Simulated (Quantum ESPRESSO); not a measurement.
Output of a Quantum ESPRESSO run (abridged):

```
     G-vector sticks info
     --------------------
     sticks:   dense  smooth     PW     G-vecs:    dense   smooth      PW
     Sum         925     745    223                18499    13323    2229

     bravais-lattice index     =            2
     lattice parameter (alat)  =      11.5608  a.u.
     unit-cell volume          =     386.2840 (a.u.)^3
     number of atoms/cell      =            4
     number of atomic types    =            2
     number of electrons       =        10.00
     number of Kohn-Sham states=            9
     kinetic-energy cutoff     =      40.0000  Ry
     charge density cutoff     =     200.0000  Ry
     scf convergence threshold =      1.0E-10
     mixing beta               =       0.7000
     number of iterations used =            8  plain     mixing
     Exchange-correlation= SLA  PW   PSX  PSC
                           (   1   4  10   8   0   0   0)

     crystal axes: (cart. coord. in units of alat)
               a(1) = (  -0.500000   0.000000   0.500000 )
               a(2) = (   0.000000   0.500000   0.500000 )
               a(3) = (  -0.500000   0.500000   0.000000 )

     reciprocal axes: (cart. coord. in units 2 pi/alat)
               b(1) = ( -1.000000 -1.000000  1.000000 )
               b(2) = (  1.000000  1.000000  1.000000 )
               b(3) = ( -1.000000  1.000000 -1.000000 )

     ./al_pbesol_v1.uspp.F.UPF
     Pseudo is Ultrasoft + core correction, Zval =  3.0
     Using radial grid of  893 points,  3 beta functions with:
     Q(r) pseudized with  8 coefficients,  rinner =    0.900   0.900   0.900
                                                       0.900   0.900

     ./h_pbesol_v1.4.uspp.F.UPF
     Pseudo is Ultrasoft, Zval =  1.0
     Using radial grid of  615 points,  2 beta functions with:
     Q(r) pseudized with  8 coefficients,  rinner =    0.700

     atomic species   valence    mass     pseudopotential
     Al                3.00    26.98150     Al( 1.00)
     H                 1.00     1.00800     H ( 1.00)

     48 Sym. Ops., with inversion, found

   Cartesian axes

     site n.     atom                  positions (alat units)
         1        Al     tau(   1) = (  -0.7500000   0.7500000   0.7500000  )
         2        Al     tau(   2) = (  -0.2500000   0.2500000   0.2500000  )
         3        Al     tau(   3) = (  -0.5000000   0.5000000   0.5000000  )
         4        H      tau(   4) = (   0.0000000   0.0000000   0.0000000  )

     number of k points=    35  Methfessel-Paxton smearing, width (Ry)=  0.0147
                       cart. coord. in units 2pi/alat
        k(    1) = (   0.0000000   0.0000000   0.0000000), wk =   0.0027435
        k(    2) = (  -0.1111111   0.1111111  -0.1111111), wk =   0.0219479
        k(    3) = (  -0.2222222   0.2222222  -0.2222222), wk =   0.0219479
   [... 32 lines left out ...]

     Dense  grid:    18499 G-vectors     FFT dimensions: (  40,  40,  40)

     Smooth grid:    13323 G-vectors     FFT dimensions: (  36,  36,  36)

     Initial potential from superposition of free atoms

     starting charge       9.9929, renormalised to      10.0000

     Self-consistent Calculation

     iteration #  1     ecut=    40.00 Ry     beta= 0.70
     Davidson diagonalization with overlap
     ethr =  1.00E-02,  avg # of iterations =  3.4

     Threshold (ethr) on eigenvalues was too large:
     Diagonalizing with lowered threshold

     Davidson diagonalization with overlap
     ethr =  3.87E-04,  avg # of iterations =  2.3

     total energy              =     -21.01910585 Ry
     estimated scf accuracy    <       0.03736490 Ry

     iteration #  2     ecut=    40.00 Ry     beta= 0.70
     Davidson diagonalization with overlap
     ethr =  3.74E-04,  avg # of iterations =  2.2

     total energy              =     -21.02417462 Ry
     estimated scf accuracy    <       0.01184927 Ry

     iteration #  3     ecut=    40.00 Ry     beta= 0.70
     Davidson diagonalization with overlap
     ethr =  1.18E-04,  avg # of iterations =  1.9

     total energy              =     -21.02676123 Ry
     estimated scf accuracy    <       0.00096689 Ry

   [... 4 blocks of this kind left out ...]

     iteration #  8     ecut=    40.00 Ry     beta= 0.70
     Davidson diagonalization with overlap
     ethr =  4.32E-12,  avg # of iterations =  3.3

     total energy              =     -21.02692886 Ry
     estimated scf accuracy    <          1.8E-10 Ry

     iteration #  9     ecut=    40.00 Ry     beta= 0.70
     Davidson diagonalization with overlap
     ethr =  1.81E-12,  avg # of iterations =  1.6

     End of self-consistent calculation

          k = 0.0000 0.0000 0.0000 (  1639 PWs)   bands (ev):

    -4.2237   6.2175   6.6372   6.6372   6.6372   7.0666   7.0666   7.0666
     8.3783

          k =-0.1111 0.1111-0.1111 (  1666 PWs)   bands (ev):

    -4.0786   4.7225   6.1642   6.1798   6.1798   7.6143   7.6143   7.8119
     9.3909

   [... 33 blocks of this kind left out ...]

     the Fermi energy is     6.1355 ev

!    total energy              =     -21.02692886 Ry
     estimated scf accuracy    <          5.7E-12 Ry
     smearing contrib. (-TS)   =      -0.00002912 Ry
     internal energy E=F+TS    =     -21.02689974 Ry

     The total energy is F=E-TS. E is the sum of the following terms:
     one-electron contribution =       8.86122267 Ry
     hartree contribution      =       0.12416468 Ry
     xc contribution           =     -13.31601961 Ry
     ewald contribution        =     -16.69626748 Ry

     convergence has been achieved in   9 iterations

     Forces acting on atoms (cartesian axes, Ry/au):

     atom    1 type  1   force =     0.00000000   -0.00000000    0.00000000
   [... zero for the other atoms too ...]

     Total force =     0.000000     Total SCF correction =     0.000000

          total   stress  (Ry/bohr**3)                   (kbar)     P=        1.17
   0.00000797   0.00000000   0.00000000            1.17        0.00        0.00
   0.00000000   0.00000797  -0.00000000            0.00        1.17       -0.00
   0.00000000  -0.00000000   0.00000797            0.00       -0.00        1.17

   JOB DONE.
```

**Question.** Write an input that gives this output.

**Answer.** Other spellings and defaults could give the same log, and not every line can be read from it. The input that was run (DFT, PBEsol, plane waves, GBRV 1.5 ultrasoft (PBESOL) pseudopotentials):

```fortran
&CONTROL
 calculation = 'scf',
 prefix = 'scf',
 outdir = './tmp',
 pseudo_dir = './',
 tprnfor = .true.,
 tstress = .true.,
/
&SYSTEM
 ibrav = 2,
 celldm(1) = 11.56082665,
 nat = 4,
 ntyp = 2,
 ecutwfc = 40,
 ecutrho = 200,
 occupations = 'smearing',
 smearing = 'mp',
 degauss = 0.0147,
/
&ELECTRONS
 conv_thr = 1.0d-10,
/
ATOMIC_SPECIES
Al    26.9815  al_pbesol_v1.uspp.F.UPF
H      1.0080  h_pbesol_v1.4.uspp.F.UPF
ATOMIC_POSITIONS {bohr}
Al   -8.67061998    8.67061998    8.67061998
Al   -2.89020666    2.89020666    2.89020666
Al   -5.78041332    5.78041332    5.78041332
H     0.00000000    0.00000000    0.00000000
K_POINTS {automatic}
9 9 9  0 0 0
```

The starting cell comes from a database of computed structures (which also holds hypothetical and non-ambient phases and stackings), without a prior relaxation at this level. Its lattice was rescaled by a random factor within 2.5 % of one.
